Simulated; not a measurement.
Worked example: self-consistent single point of AlCr2C (P6_3/mmc, 8 atoms in the cell) in the unnamed code.

Method of the run: LDA (PW92), PAW files made with PBE (plane waves; the unnamed code).

```
AlCr2C
1.0
    2.78272     0.00000     0.00000
   -1.39136     2.40991     0.00000
    0.00000     0.00000    12.41235
Al Cr C
2 4 2
Direct
  0.66667   0.33333   0.25000
  0.33333   0.66667   0.75000
  0.33333   0.66667   0.41494
  0.66667   0.33333   0.58506
  0.66667   0.33333   0.91494
  0.33333   0.66667   0.08506
  0.00000   0.00000   0.50000
  0.00000   0.00000   0.00000
```

Reference input (self-consistent single point, DFT, PBE, plane waves, PAW files): kpoints.mp_grid.grid = 9 9 2; hamiltonian.xc = pbe; hamiltonian.pseudopotentials = {kind: paw} (the program's default PAW files); scf.occupations.method = fermi_dirac; scf.occupations.width = 0.136 eV. This run's input differs from it in these lines:

Unnamed-code input:
```diff
@@ -18,3 +18,3 @@
 hamiltonian:
-  xc: pbe
+  xc: lda
   pseudopotentials: { paw: { folder: ./paw }, kind: paw }
```

Log, with long lists cut:

```
SCF iter   1: F=—  HF=-14818.722451 eV  |F-HF|=—  |Δ(HF+E_count)|=         —  Δρ=2.75e-1  dr2=6.93e1  ethr=3.10e-3  ⟨swp⟩=5.5  Hψ=3723  notcnv=0
all-band conjugate gradients solve this SCF's bands
preconditioner: auto → Kerker (q_TF=auto, 2.651 Å⁻¹)
SCF iter   2: F=—  HF=-14807.101844 eV  |F-HF|=—  |Δ(HF+E_count)|=    1.16e1  Δρ=6.40e-2  dr2=4.00e0  ethr=3.10e-3  ⟨swp⟩=4.0  Hψ=2854  notcnv=0
   [... lines left out ...]
SCF iter   6: F=—  HF=-14806.143735 eV  |F-HF|=—  |Δ(HF+E_count)|=   3.84e-4  Δρ=4.70e-4  dr2=1.72e-4  ethr=2.84e-6  ⟨swp⟩=2.0  Hψ=1488  notcnv=0
SCF iter   7: F=—  HF=-14806.143710 eV  |F-HF|=—  |Δ(HF+E_count)|=   2.47e-5  Δρ=9.76e-5  dr2=5.60e-6  ethr=2.45e-7  ⟨swp⟩=2.0  Hψ=1396  notcnv=0
SCF iter   8: F=—  HF=-14806.143705 eV  |F-HF|=—  |Δ(HF+E_count)|=   4.94e-6  Δρ=4.67e-5  dr2=1.79e-6  ethr=8.00e-9  ⟨swp⟩=2.0  Hψ=1498  notcnv=0
SCF iter   9: F=-14806.143705 eV  HF=-14806.143705 eV  |F-HF|=6.56e-8  |Δ(HF+E_count)|=   3.71e-7  Δρ=9.11e-6  dr2=7.98e-8  ethr=1.43e-10  ⟨swp⟩=4.3  Hψ=3916  notcnv=0
SCF 1 converged in 9 iterations: F = -14806.143705 eV  dr2 = 7.98e-8
Free energy (F): -14806.143705 eV
Internal energy: -14805.761137 eV  (E = F + TS)
E sigma→0 (E₀):  -14805.952421 eV
Entropy (-TS):   -0.382568 eV (-47.821 meV/atom)
Fermi energy:    15.626396 eV
--- Forces (eV/Å), atoms counted from 1 ---
  atom   1  Al     0.00000000    -0.00000000     0.00000000
  atom   2  Al     0.00000000     0.00000000     0.00000000
  atom   3  Cr     0.00000000     0.00000000    -0.05515550
  atom   4  Cr     0.00000000    -0.00000000     0.05515550
  atom   5  Cr     0.00000000    -0.00000000    -0.05515550
  atom   6  Cr     0.00000000     0.00000000     0.05515550
  atom   7  C     -0.00000000    -0.00000000     0.00000000
  atom   8  C     -0.00000000     0.00000000    -0.00000000
--- Stress (GPa, compression-positive) ---
        2.485821      -0.000000       0.000000
       -0.000000       2.485821       0.000000
        0.000000       0.000000       3.675097
  P = ⅓ Tr σ = 2.8822 GPa (28.822 kbar)
  The stress holds the Pulay correction. Without it, at fixed plane waves, as pw.x and ABINIT print it: P = 2.7278 GPa
```

The run converged in 9 iterations. Against the reference run the pressure goes from 16.16 to 2.88 GPa and the largest force goes from 0.552 to 0.055 eV/Å.

The starting cell comes from a database of computed structures (which also holds hypothetical and non-ambient phases and stackings), without a prior relaxation at this level. Its lattice was rescaled by a random factor within 2.5 % of one. Spin polarisation is off. The unnamed code's pressure includes its estimate of the finite-basis (Pulay) stress.
